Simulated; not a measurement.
# Response to strain and stress in Al2Cu

Base system: Al2Cu (space group I4/mcm, No. 140; a = 6.0596 Å, c = 4.8745 Å). Axes: x, y, z lie along a, b, c of the conventional cell.

Atoms relax in every strained cell; under biaxial strain the out-of-plane vector relaxes, under stress the whole cell.

Method: PBE (plane waves to 420 eV, PAW, no SOC).

Candidates:
(a) isotropic strain +0.49 %
(b) strain tensor (xx, yy, zz, yz, xz, xy) = (+0.54, +1.00, −0.70, −2.01, +0.17, +0.13) %
(c) uniaxial strain ε_zz = −1.22 %

Before the change:

| Item | Result |
|---|---|
| Pressure | 0.0 GPa |

Order them by pressure, lowest first.

(a) isotropic strain +0.49 % (-1.4 GPa), (b) strain tensor (xx, yy, zz, yz, xz, xy) = (+0.54, +1.00, −0.70, −2.01, +0.17, +0.13) % (-0.8 GPa), (c) uniaxial strain ε_zz = −1.22 % (1.2 GPa)

Without a gap, the k-mesh and 0.05 eV smearing of these runs leave anisotropic stresses uncertain by several tenths of a GPa, and small strain energies with them. Relaxations can't break the symmetry they start with, and stability was not tested. Run without spin polarisation: Al2Cu.

The program is a quantum-chemistry and plane-wave code.
